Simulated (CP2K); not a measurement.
Input and output of a relaxation of cell and atoms for CaBr2 (Pnnm, 6 atoms in the cell) (CP2K).

Method of the run: CP2K with PBEsol, GPW, DZVP-MOLOPT-SR-GTH basis, GTH-PBE potentials (GTH_POTENTIALS).

```yaml
crystal:
  lattice:
    - [6.65497, 0.00000, 0.00000]
    - [0.00000, 6.90553, 0.00000]
    - [0.00000, 0.00000, 4.36577]
  atoms:
    - { symbol: Ca, position: [0.00000, 0.00000, 0.00000] }
    - { symbol: Ca, position: [0.50000, 0.50000, 0.50000] }
    - { symbol: Br, position: [0.27545, 0.32747, 0.00000] }
    - { symbol: Br, position: [0.72455, 0.67253, 0.00000] }
    - { symbol: Br, position: [0.77545, 0.17253, 0.50000] }
    - { symbol: Br, position: [0.22455, 0.82747, 0.50000] }
```

Reference input (self-consistent single point, DFT PBEsol, GPW, DZVP-MOLOPT-SR-GTH basis, GTH-PBE potentials (GTH_POTENTIALS)): CUTOFF = 500 Ry; REL_CUTOFF = 40 Ry; KPOINTS/SCHEME = MONKHORST-PACK 2 2 3; GAMMA_CENTERED = T; XC_FUNCTIONAL = PBE:PBESOL; Ca/BASIS_SET = DZVP-MOLOPT-SR-GTH-q10; Ca/POTENTIAL = GTH-PBE-q10; Br/BASIS_SET = DZVP-MOLOPT-SR-GTH-q7; Br/POTENTIAL = GTH-PBE-q7; METHOD = GPW; EPS_DEFAULT = 1e-10; NGRIDS = 5. This run's input differs from it in these lines:

```diff
@@ -2,3 +2,3 @@
   PROJECT scf
-  RUN_TYPE ENERGY_FORCE
+  RUN_TYPE CELL_OPT
   PRINT_LEVEL LOW
@@ -14,2 +14,3 @@
       EPS_DEFAULT 1E-10
+      EXTRAPOLATION USE_GUESS
     &END QS
@@ -22,3 +23,3 @@
       SCF_GUESS ATOMIC
-      EPS_SCF 1E-6
+      EPS_SCF 1E-7
       MAX_SCF 100
@@ -91,2 +92,20 @@
 &END FORCE_EVAL
+&MOTION
+  &CELL_OPT
+    OPTIMIZER BFGS
+    MAX_ITER 60
+    MAX_FORCE 4E-4
+    RMS_FORCE 3E-4
+    EXTERNAL_PRESSURE [GPa] 0
+    PRESSURE_TOLERANCE [bar] 200
+  &END CELL_OPT
+  &PRINT
+    &CELL ON
+    &END CELL
+    &RESTART OFF
+    &END RESTART
+    &RESTART_HISTORY OFF
+    &END RESTART_HISTORY
+  &END PRINT
+&END MOTION
```

Output (repeated stretches shortened):

```
 SCF WAVEFUNCTION OPTIMIZATION

  Step     Update method      Time    Convergence         Total energy    Change
     1 NoMix/Diag. 0.40E+00      -     2.03393397      -127.3836992114 -1.27E+02
     2 Broy./Diag. 0.40E+00      -     0.02334723      -126.5544425411  8.29E-01
     3 Broy./Diag. 0.40E+00      -     0.03721063      -127.0138417058 -4.59E-01
     4 Broy./Diag. 0.40E+00      -     0.00278455      -127.2857359192 -2.72E-01
     5 Broy./Diag. 0.40E+00      -     0.00094153      -127.2714562786  1.43E-02
     6 Broy./Diag. 0.40E+00      -     0.00090109      -127.2484611210  2.30E-02
   [... 4 lines left out ...]
    11 Broy./Diag. 0.40E+00      -     0.00000446      -127.2419277772  1.38E-04
    12 Broy./Diag. 0.40E+00      -     0.00000141      -127.2419155362  1.22E-05
    13 Broy./Diag. 0.40E+00      -     0.00000038      -127.2419142121  1.32E-06
    14 Broy./Diag. 0.40E+00      -     0.00000010      -127.2419128475  1.36E-06
  *** SCF run converged in    14 steps ***

  Overlap energy of the core charge distribution:               0.00000000000000
  Self energy of the core charge distribution:               -255.24515415683621
  Core Hamiltonian energy:                                     58.56466110621077
  Hartree energy:                                              89.95359320678268
  Exchange-correlation energy:                                -20.51501300362061

  Total energy:                                              -127.24191284746337

 ENERGY| Total FORCE_EVAL ( QS ) energy [hartree]           -127.241914257660625

 FORCES| Atomic forces [hartree/bohr]
 FORCES|   Atom     x               y               z               |f|
 FORCES|      1 -2.25064062E-09  3.30958663E-09  2.15104503E-10   4.00811886E-09
   [... lines left out ...]
  Total energy:                                              -127.24192455085958
 OPT| Pressure deviation [bar]                                  -3937.3904235060
 OPT| Pressure tolerance [bar]                                    200.0000000000
 OPT| Pressure is converged                                                   NO
  Total energy:                                              -127.24312819219226
 OPT| Pressure deviation [bar]                                      2.4062465031
 OPT| Pressure tolerance [bar]                                    200.0000000000
 OPT| Pressure is converged                                                  YES
 ***                    GEOMETRY OPTIMIZATION COMPLETED                      ***
   [... lines left out ...]
  Core Hamiltonian energy:                                     58.60104166399547
  Hartree energy:                                              89.93308704568250
  Exchange-correlation energy:                                -20.53210274503401

  Total energy:                                              -127.24312819219226

 ENERGY| Total FORCE_EVAL ( QS ) energy [hartree]           -127.243128192192259
```

The run converged. 

Summary of the result:
Free energy E − TS: -3462.4619 eV
Top of the valence band (on the code's own zero): 1.16 eV
Gap on the k-point mesh: 4.44 eV
Pressure: 0.00 GPa
Final cell: a = 6.4843 Å, b = 6.8312 Å, c = 4.3561 Å, α = 90.00°, β = 90.00°, γ = 90.00°
Final volume per atom: 32.16 Å³
Relaxation steps: 24

The starting cell comes from a database of computed structures (which also holds hypothetical and non-ambient phases and stackings), without a prior relaxation at this level. Values carry the incompleteness of an atom-centred basis. The potentials were made for another functional than the one used.

Cost on one core of a shared machine: roughly 4 min.
